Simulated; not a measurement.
Consider a 64-atom cell of Ga(P,As) started in the zinc blende structure, site fractions P 0.750, As 0.250, short-range order +0.08 among the nearest mixed sites of the first mixed sublattice (0 is random, a negative value favours unlike neighbours), space group P1 at the end. Its start, already relaxed with the CHGNet potential, so that its volume and bond lengths are close to the final ones:

```xyz
64
Lattice="11.1277 0.0009 0.0000 0.0009 11.1282 -0.0003 0.0000 -0.0003 11.1274" Properties=species:S:1:pos:R:3 pbc="T T T"
Ga     5.5733    -0.0078    -0.0115
Ga     8.4039     2.7145     0.0748
Ga     8.3511     0.0048     2.7981
Ga    -0.0523     0.0720     0.0716
Ga     2.7525     2.7447    -0.0102
Ga     5.5201     5.4884     0.0747
Ga     8.4089     8.4331    -0.0585
Ga     2.7521     0.0177     2.7769
Ga     5.5129     2.6969     2.7377
Ga     8.4817     5.5543     2.7762
Ga     5.5822     0.0238     5.5392
Ga     8.4091     2.7066     5.6253
Ga     8.3622     0.0073     8.3514
Ga    -0.0040     5.5602    -0.0015
Ga     2.7647     8.3619     0.1256
Ga    -0.0080     2.7490     2.7826
Ga     2.7062     5.5025     2.7453
Ga     5.5787     8.4861     2.7910
Ga    -0.0106    -0.0028     5.5627
Ga     2.7135     2.7068     5.4827
Ga     5.6289     5.6267     5.6173
Ga     8.3641     8.3759     5.5328
Ga     2.8206     0.0684     8.2938
Ga     5.5800     2.6470     8.3469
Ga     8.4176     5.6041     8.2963
Ga     0.0009     8.3598     2.7873
Ga    -0.0602     5.4915     5.4926
Ga     2.7711     8.4841     5.5641
Ga    -0.0037     2.7650     8.3543
Ga     2.7002     5.5021     8.4057
Ga     5.6278     8.4304     8.3024
Ga    -0.1146     8.3732     8.3412
P      6.9605     1.3545     1.3926
P      9.7888     4.1448     1.3833
P      9.7491     1.3705     4.1746
P      1.3850     1.4025     1.4069
P      4.1163     4.1079     1.3959
As     6.9920     6.9900     1.3965
P      9.7372     9.7613     1.4105
P      4.1559     1.3540     4.1550
As     6.9819     4.1324     4.1625
P      9.7582     6.9874     4.1707
P      6.9807     1.3366     6.9471
P      9.7568     4.1494     6.9522
P      9.7399     1.3910     9.7291
P      1.3523     6.9405     1.4132
P      4.1694     9.7984     1.4047
P      1.3511     4.1316     4.1440
As     4.1544     6.9780     4.1491
P      6.9842     9.7808     4.1902
P      1.3698     1.3901     6.9395
As     4.1547     4.1252     6.9423
P      7.0151     7.0131     6.9537
P      9.7063     9.7655     6.9306
P      4.1703     1.3667     9.7661
As     6.9922     4.1428     9.7309
P      9.7397     6.9501     9.7485
P      1.3643     9.7768     4.1518
As     1.3507     6.9589     6.9270
P      4.2112     9.7990     6.9386
P      1.3464     4.1275     9.7729
As     4.1814     6.9761     9.7401
P      6.9775     9.7779     9.7242
As     1.3769     9.7764     9.7483
```

The mixing enthalpy is taken against the end members in the zinc blende type, relaxed in the same cell and mesh.

Level of theory: PBE (plane waves to 420 eV, PAW). No spin–orbit coupling; PBE gaps are too small against experiment. Its k-point mesh 2×2×2 shifted by 0.5, 0.5, 0.5, Fermi–Dirac width 0.01 eV.

| end member | weight | volume per atom (Å³) | PBE gap (eV) |
|---|---|---|---|
| GaP | 0.750 | 20.88 | 1.57 |
| GaAs | 0.250 | 23.76 | 0.14 |

Predict the alloy's mixing enthalpy and gap.

The volume per atom is 21.53 Å³ and the Ga–P bonds (within 1.22 times the sum of covalent radii) is 2.393 Å on average, from 2.373 to 2.410 (96). The As–Ga bonds (within 1.22 times the sum of covalent radii) is 2.459 Å on average, from 2.447 to 2.478 (32) and the mixing enthalpy per site of the mixed sublattice is 11 meV. The departure of the mean lattice parameter from Vegard's line comes out as under 0.15 %, inside the noise of the relaxations and the PBE gap over the mesh and listed points off it comes out as 1.17 eV.
